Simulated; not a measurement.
SiO2 (within 0.1 Å of C222₁, No. 20, 12 atoms in the cell; start mp-972808; a measured phase of this formula has another space group) was calculated with r²SCAN+rVV10 (PAW).

Run with plane-wave cutoff 560 eV, 8×4×8 k mesh (along the axes of the cell as run), Fermi–Dirac smearing 0.01 eV, scalar-relativistic PAW data made under PBE.

Cell (relaxed at this level):

```xyz
12
Lattice="4.8365 0.0000 -0.0467 0.0000 8.0800 0.0000 -2.3743 0.0000 4.4065" Properties=species:S:1:pos:R:3 pbc="T T T"
Si     1.9118     7.5772     1.4116
Si     0.5504     3.5372     2.9482
Si     2.9534     4.5565     1.3991
Si    -0.4912     0.5165     2.9607
O      0.7131     7.6282     2.4891
O      1.7491     3.5882     1.8707
O      2.4312     6.0669     1.2953
O      0.0309     2.0269     3.0645
O     -0.6633     4.5045     2.4992
O      3.1255     0.4645     1.8605
O      1.1153     4.0479     4.3710
O      1.3468     0.0079    -0.0112
```

Task: Give the computed band gap.

Result: 
- band gap = 6.27 eV (direct)

Computed values are for the static lattice.

Cost on a shared machine: roughly 2.5 core-minutes.

A start named mp-… is a Materials Project structure, which need not be a measured phase.
